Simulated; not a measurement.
Consider KTaO$_{3}$ in the cubic perovskite structure (space group Pm-3m, No. 221; a = 3.985 Å).

Calculations: plane-wave PAW DFT at the PBEsol level (unnamed code 420 eV), without spin-orbit coupling.

For the base:

| Item | Result |
|---|---|
| Band gap | 2.14 eV |
| Smallest direct gap | 2.75 eV |

Now apply this change: every lattice vector is stretched by 2.40 %; the atoms stay on their ideal cubic sites, where the forces vanish by symmetry, so polar off-centring is excluded.

Question: What happens to the band gap and smallest direct gap?

Answer: The band gap falls by 0.155 eV (2.14 eV → 1.98 eV); the smallest direct gap drops by 0.13 eV, from 2.75 eV to 2.62 eV.

With Ta present, leaving out spin-orbit coupling can change the band edges. Whether these cells are dynamically stable was not tested.
